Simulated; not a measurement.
DFT, LDA, plane waves, the program's default PAW files, spin-polarised: NdAl4, supercell, atoms displaced (from the phase in space group 139, mp-1834) (Al8Nd2), 10 atoms, spin-polarised from a ferromagnetic start (3 μB on Nd). Basis and mesh were picked for this test and aren't claimed converged.

```json
{
  "cell": "6.43, 6.43, 12.86 Å; 141.5, 141.5, 55.6°",
  "distance_to_the_nearest_atom": "2.52 to 3.23 Å",
  "task": "single point",
  "k mesh": "6×6×4",
  "hamiltonian.xc": "lda",
  "kind_of_files": "paw",
  "scf.occupations.method": "fermi_dirac",
  "scf.occupations.width": "0.1 eV",
  "output.forces": "true",
  "magnetization.spin_polarized": "true",
  "binding of workers (--pin)": "off",
  "k-point pools (--kpoint-pools)": "1",
  "memory maximum (--max-ram)": "8GiB",
  "accuracy": "medium (default)",
  "basis.precision": "auto (default)",
  "basis.xc_grid": "1 (default)",
  "scf.eigensolver.kind": "auto (default)",
  "scf.convergence.dr2_threshold": "1e-07 (default)",
  "scf.lower_state_search": "light (default)",
  "k-points after symmetry (for each spin)": "76",
  "bands_at_the_start": "42",
  "electrons": "52",
  "plane waves at Γ": "3997",
  "cutoff (eV)": "420",
  "FFT grid": "45×45×45",
  "symmetry_operations": "1"
}
```

One run each.

All on 4 threads. Base settings, kept where nothing else is said: scf.mixing.algorithm = auto (default), scf.mixing.preconditioner = auto (default) (scf.mixing.beta not set). The settings tried:
- scf.mixing.preconditioner = none
- scf.mixing.preconditioner = local_kerker
- scf.mixing.preconditioner = kerker_dos
- scf.mixing.algorithm = broyden, scf.mixing.preconditioner = kerker
- scf.mixing.algorithm = broyden, scf.mixing.beta = 0.7
- scf.mixing.algorithm = msr1
- scf.mixing.algorithm = broyden
- scf.mixing.preconditioner = ldos
- scf.mixing.algorithm = broyden, scf.mixing.preconditioner = none
- scf.mixing.algorithm = anderson
- the base settings
- scf.mixing.preconditioner = kerker
- scf.mixing.algorithm = broyden, scf.mixing.beta = 0.3
- scf.mixing.algorithm = broyden, scf.mixing.beta = 0.1

Which settings need the fewest SCF iterations, which the most, and do any fail to converge?

Fewest SCF iterations, with those close behind: scf.mixing.preconditioner = ldos (26); scf.mixing.preconditioner = local_kerker (27); the base settings (28); scf.mixing.algorithm = msr1 (28); scf.mixing.preconditioner = kerker (28). Most among those that reach the base run's result: scf.mixing.preconditioner = none (55). All converged. In the base run the program took: scf.mixing.algorithm MSR1, scf.eigensolver.kind band_cg, --slots 4.

```json
[
 {"setting": "scf.mixing.preconditioner = ldos", "SCF iterations": "26", "applications of H to a band": "413976", "end": "converged, no check of stability"},
 {"setting": "scf.mixing.preconditioner = local_kerker", "SCF iterations": "27", "applications of H to a band": "452065", "end": "converged, no check of stability"},
 {"setting": "the base settings", "SCF iterations": "28", "applications of H to a band": "454410", "end": "converged"},
 {"setting": "scf.mixing.algorithm = msr1", "SCF iterations": "28", "applications of H to a band": "454410", "end": "converged"},
 {"setting": "scf.mixing.preconditioner = kerker", "SCF iterations": "28", "applications of H to a band": "454410", "end": "converged"},
 {"setting": "scf.mixing.algorithm = broyden, scf.mixing.beta = 0.7", "SCF iterations": "31", "applications of H to a band": "523388", "end": "converged, no check of stability"},
 {"setting": "scf.mixing.algorithm = broyden", "SCF iterations": "35", "applications of H to a band": "504844", "end": "converged, no check of stability"},
 {"setting": "scf.mixing.algorithm = anderson", "SCF iterations": "35", "applications of H to a band": "504875", "end": "converged, no check of stability"},
 {"setting": "scf.mixing.algorithm = broyden, scf.mixing.preconditioner = kerker", "SCF iterations": "35", "applications of H to a band": "504844", "end": "converged, no check of stability"},
 {"setting": "scf.mixing.algorithm = broyden, scf.mixing.beta = 0.3", "SCF iterations": "35", "applications of H to a band": "504844", "end": "converged, no check of stability"},
 {"setting": "scf.mixing.algorithm = broyden, scf.mixing.preconditioner = none", "SCF iterations": "40", "applications of H to a band": "668753", "end": "converged, no check of stability"},
 {"setting": "scf.mixing.preconditioner = kerker_dos", "SCF iterations": "41", "applications of H to a band": "632378", "end": "converged"},
 {"setting": "scf.mixing.algorithm = broyden, scf.mixing.beta = 0.1", "SCF iterations": "48", "applications of H to a band": "541401", "end": "converged, no check of stability"},
 {"setting": "scf.mixing.preconditioner = none", "SCF iterations": "55", "applications of H to a band": "902708", "end": "converged"}
]
```

11 planned settings were not run, for want of time.

Keys are those of the program.
